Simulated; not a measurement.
Functionals compared on the (11-23) surface of hcp Zn in its 1x1 cell, outermost plane spacing 0.52 Å in the ideal cut, in the program (plane waves, PAW). The structure was relaxed with PBE, which rebuilt this thin slab strongly: the four outermost planes of the cut merged into nearly one flat layer. The values belong to this rebuilt slab, not to a bulk-like (11-23) face. The other rows are single points on it, each with its references at the same level. Cutoff 420 eV (500 eV for r2SCAN).

Set-up: 21 atoms, 10.4 Å thick at the start (thin: gaps and levels are the slab's own); mesh 9x6x1; 0.1 eV smearing; dipole correction on; all atoms relaxed; no symmetry held; no spin, no spin-orbit, no U. These notes are the PBE run's.

| functional | surface energy (J/m²) | work function of the top face (eV) | rough cost of the single point |
|---|---|---|---|
| PBE | 0.62 | 4.20 | – |
| LDA | 0.92 | 4.51 | very roughly 7 core-minutes |
| PBEsol | 0.86 | 4.31 | around 6 core-minutes (rough) |
| RPBE | 0.47 | 4.06 | around 7 core-minutes (rough) |
| r2SCAN | 0.74 | 4.30 | around 14 core-minutes (rough) |

The program is a code for electronic structure.
